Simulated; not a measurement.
A 97-atom cell of B interstitial in monoclinic HfO2, charge +2, off equilibrium (a step of a relaxation). Level of theory: PBE, PAW (plane waves to 420 eV). 2×2×2 shifted k-points, spin-polarised from a moment of 1 μB. The relaxation began from the geometry relaxed at the charge before, with small random moves. Other starts of this defect can end lower.

```
97
Lattice="10.323 0.000 0.003 0.000 10.424 0.000 -1.800 0.000 10.552" Properties=species:S:1:pos:R:3 pbc="T T T"
Hf     1.381     0.079     0.954
Hf     0.891     2.533     3.784
Hf     3.493     2.828     1.501
Hf     3.073     5.008     4.195
O     -0.408     0.871     4.392
O     -0.159     1.124     2.107
O      1.468     3.925     5.165
O      1.875     3.941     2.513
O      2.345     1.326     2.717
O      2.862     1.337     0.076
O      4.199     3.490     3.434
O      4.693     4.326     0.807
Hf     0.368     0.195     6.403
Hf    -0.095     2.405     8.989
Hf     2.575     2.844     6.843
Hf     2.129     5.002     9.462
O     -1.381     0.984     9.828
O     -0.897     1.635     7.099
O      0.540     3.871    10.431
O      0.984     3.958     7.788
O      1.467     1.260     8.018
O      1.875     1.394     5.384
O      3.318     3.503     8.731
O      3.793     4.309     6.080
Hf     1.202     5.448     1.103
Hf     0.885     7.592     3.772
Hf     3.526     8.024     1.520
Hf     3.062    10.235     4.129
O     -0.453     6.239     4.512
O     -0.015     6.934     1.975
O      1.444     9.134     5.100
O      1.942     9.176     2.474
O      2.373     6.469     2.773
O      2.791     6.550     0.136
O      4.232     8.699     3.444
O      4.693     9.520     0.797
Hf     0.327     5.458     6.385
Hf    -0.125     7.587     9.000
Hf     2.599     8.021     6.817
Hf     2.182    10.209     9.410
O     -1.372     6.160     9.823
O     -0.910     6.859     7.170
O      0.602     9.080    10.378
O      1.007     9.151     7.759
O      1.461     6.493     8.035
O      1.930     6.562     5.386
O      3.352     8.712     8.692
O      3.713     9.568     6.077
Hf     6.387     0.215     1.119
Hf     5.897     2.404     3.750
Hf     8.592     2.817     1.555
Hf     8.222     4.994     4.174
O      4.743     0.888     4.500
O      5.194     1.718     1.837
O      6.628     3.853     5.158
O      7.077     3.933     2.520
O      7.513     1.252     2.839
O      8.014     1.369     0.177
O      9.488     3.482     3.405
O      9.893     4.185     0.783
Hf     5.416     0.230     6.459
Hf     5.052     2.397     9.033
Hf     7.751     2.841     6.825
Hf     7.303     4.973     9.450
O      3.882     0.892     9.770
O      4.260     1.712     7.154
O      5.716     3.880    10.461
O      6.163     3.950     7.813
O      6.617     1.287     8.056
O      7.034     1.303     5.452
O      8.540     3.549     8.653
O      8.996     4.271     6.019
Hf     6.397     5.438     1.089
Hf     5.938     7.537     3.741
Hf     8.606     8.073     1.452
Hf     7.809    10.197     4.320
O      4.763     6.080     4.495
O      5.198     6.896     1.853
O      6.462     9.017     5.228
O      7.089     9.126     2.616
O      7.566     6.485     2.749
O      7.993     6.563     0.117
O      9.596     9.363     3.175
O      9.941     9.357     0.605
Hf     5.521     5.421     6.392
Hf     5.049     7.593     9.013
Hf     7.726     8.015     6.840
Hf     7.298    10.209     9.445
O      3.845     6.115     9.772
O      4.306     6.921     7.116
O      5.709     9.094    10.456
O      6.157     9.162     7.829
O      6.649     6.474     8.048
O      7.099     6.518     5.388
O      8.577     8.824     8.592
O      8.933     9.445     5.943
B     -0.368     0.305     3.134
```

Problem. Which atoms (counted from 1) feel the largest forces, and how much energy is released by the end of this relaxation?

Solution. 
| atom | Fx | Fy | Fz | size (eV/Å) |
|---|---|---|---|---|
| B97 | -0.49 | -2.48 | 1.17 | 2.78 |
| O6 | -0.03 | 1.76 | -1.57 | 2.36 |
| Hf76 | 1.83 | -0.27 | -0.01 | 1.85 |
| Hf75 | 0.76 | -0.37 | 0.76 | 1.14 |
| O5 | -0.23 | 0.75 | 0.72 | 1.06 |
Relaxation lowers the energy by 0.82 eV.
